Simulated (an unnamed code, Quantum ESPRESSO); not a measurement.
An unnamed-code input for a self-consistent single point of NbAl₃ (I4/mmm, 4 atoms in the cell) (DFT, LDA (PW92), plane waves, PAW files made with PBE):

Unnamed-code input:
```yaml
crystal:
  lattice:
    - [-1.954366, 1.954366, 4.376153]
    - [1.954366, -1.954366, 4.376153]
    - [1.954366, 1.954366, -4.376153]
  atoms:
    - { symbol: Al, position_ang: [0.000000, 0.000000, 4.376153] }
    - { symbol: Al, position_ang: [0.000000, 1.954366, 2.188077] }
    - { symbol: Al, position_ang: [1.954366, 0.000000, 2.188077] }
    - { symbol: Nb, position_ang: [0.000000, 0.000000, 0.000000] }
kpoints:
  mp_grid: { grid: [12, 12, 12] }
hamiltonian:
  xc: lda
  pseudopotentials: { paw: { folder: ./paw }, kind: paw }
scf:
  occupations: { method: fermi_dirac, width: 0.01 Ry }
output:
  forces: true
  eigenvalues: true
  stress: true
```

Problem. Write the same calculation as an input for Quantum ESPRESSO.

Solution. One input that does it (others would too):

```fortran
&CONTROL
   calculation = 'scf'
   prefix = 'pwscf'
   outdir = './out'
   pseudo_dir = './'
   tprnfor = .true.
   tstress = .true.
/
&SYSTEM
   ibrav = 0
   nat = 4
   ntyp = 2
   ecutwfc = 40
   ecutrho = 320
   occupations = 'smearing'
   smearing = 'fd'
   degauss = 0.0099958
/
&ELECTRONS
   conv_thr = 1.0d-9
/
ATOMIC_SPECIES
Al    26.9815  al_lda_v1.uspp.F.UPF
Nb    92.9064  nb_lda_v1.uspp.F.UPF
ATOMIC_POSITIONS {bohr}
Al    0.00000000    0.00000000    8.26973065
Al    0.00000000    3.69321649    4.13486532
Al    3.69321649    0.00000000    4.13486532
Nb    0.00000000    0.00000000    0.00000000
K_POINTS {automatic}
12 12 12  0 0 0
CELL_PARAMETERS {angstrom}
  -1.95436600     1.95436600     4.37615300
   1.95436600    -1.95436600     4.37615300
   1.95436600     1.95436600    -4.37615300
```

Basis settings and potentials, where a program has them, do not carry over. This input uses DFT, LDA (PZ), plane waves, GBRV 1.5 ultrasoft (LDA) pseudopotentials. LDA parametrisations can differ slightly between programs. The two smearing widths, 0.01 Ry and 0.0099958 Ry, agree to four decimals. Both were run: pressure -10.20 GPa in the unnamed code and -10.29 in Quantum ESPRESSO. The unnamed code's pressure is the one without its finite-basis correction.

On the unnamed code: the starting cell comes from a database of computed structures (which also holds hypothetical and non-ambient phases and stackings), without a prior relaxation at this level. Its lattice was rescaled by a random factor within 2.5 % of one. Spin polarisation is off. With a pressure of about -10 GPa the cell is away from its equilibrium volume at this level.

On Quantum ESPRESSO: the starting cell comes from a database of computed structures (which also holds hypothetical and non-ambient phases and stackings), without a prior relaxation at this level. Its lattice was rescaled by a random factor within 2.5 % of one. Spin polarisation is off. With a pressure of about -10 GPa the cell is away from its equilibrium volume at this level.
